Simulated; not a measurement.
Start from Ge in the diamond structure (space group Fd-3m, No. 227; a = 5.762 Å).

The other end (x = 1) is Sn in the diamond structure (space group Fd-3m, No. 227): 36.85 Å³/atom, gap zero.

All numbers come from Kohn–Sham DFT with the PBE functional, run with PAW and 420 eV plane waves, no SOC, earlier PAW set.

Before the change:

The volume per atom is 23.92 Å³.

The change: Sn replaces 50.0 % of the Ge, ordered in a cell of 8 atoms (starting symmetry C2/m) and fully relaxed.

Tabulated Pauling electronegativity and covalent radius: Ge 2.01, 1.20 Å; Sn 1.96, 1.39 Å.

Starting cell:

```yaml
crystal:
  lattice:
    - [0.00000, -3.12041, -3.12041]
    - [-3.12041, -3.12041, 6.24083]
    - [-6.24083, 3.12041, -3.12041]
  atoms:
    - { symbol: Ge, position: [0.87500, 0.75000, 0.62500] }
    - { symbol: Sn, position: [0.37500, 0.75000, 0.12500] }
    - { symbol: Ge, position: [0.62500, 0.25000, 0.87500] }
    - { symbol: Sn, position: [0.12500, 0.25000, 0.37500] }
    - { symbol: Sn, position: [0.31250, 0.62500, 0.43750] }
    - { symbol: Ge, position: [0.81250, 0.62500, 0.93750] }
    - { symbol: Sn, position: [0.06250, 0.12500, 0.68750] }
    - { symbol: Ge, position: [0.56250, 0.12500, 0.18750] }
```

### Question
Estimate the effect on the mixing energy and volume per atom.

### Answer
The mixing energy is +0.03 eV/atom (to 0.01 eV only: unlike meshes or grids); the volume per atom rises by 6.05 Å³ (23.92 Å³ → 29.97 Å³).

Each cell is one ordered arrangement of few atoms, which overstates ordering effects compared with a random alloy. Whether these cells are dynamically stable was not tested. All final runs are without spin polarisation. The zero or small gap of SnGe and Ge can change with the level of theory.
